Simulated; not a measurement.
Take a 12-atom supercell of Sr in the fcc (Cu type) structure (space group Fm-3m, No. 225; a = 6.0289 Å) at its relaxed geometry as the base.

The values are results of PBE (plane waves to 420 eV, PAW, no spin-orbit coupling), not measurements.

Base values:

| Quantity | Value |
|---|---|
| Pressure | 0.0 GPa |
| Mean distance from the defect site to its nearest host atoms | 4.26 Å |

Modification: one Sr atom is replaced by Zr, atoms relaxed at fixed cell, starting from a slightly rattled geometry.

Question: How does this affect the pressure?

Answer: The pressure goes from zero to -1.1 GPa.

Question: Estimate the effect on the largest displacement of a host atom from its site in the perfect cell.

Answer: The largest displacement of a host atom from its site in the perfect cell amounts to 0.25 Å.

Question: What happens to the mean distance from the defect site to its nearest host atoms?

Answer: The mean distance from the defect site to its nearest host atoms shrinks by 0.167 Å to 4.10 Å.

In so small a cell the defect repeats every few ångströms: this is an ordered compound, not a dilute defect. The final runs are not spin-polarised. The defect cell is not spin-polarised.

The program is a quantum-chemistry and plane-wave code.
